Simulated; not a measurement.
We consider Al3V (I4/mmm, No. 139; cell taken from a computed entry), described by r²SCAN (PAW).

Numerical settings: plane-wave cutoff 560 eV, 20×20×20 k mesh, Fermi–Dirac smearing 0.05 eV, no spin polarisation, scalar-relativistic PAW data made under PBE.

Computed at the level's own relaxed cell.

**Question.** Give the computed lattice parameter a, lattice parameter c and bulk modulus B0.

**Answer.** 
lattice parameter a: 3.744 Å
lattice parameter c: 8.240 Å
bulk modulus B0: 132 GPa

The run finds no gap.

Note: the relaxation could not lower the start's symmetry, so the cell can be a saddle point above a distorted one; the bulk modulus is −V dP/dV from two relaxed cells at ±2 % in volume.

The computed numbers hold no vibrational or temperature effects.

The result took about 9 core-minutes (a rough figure).

The program is an electronic-structure code.
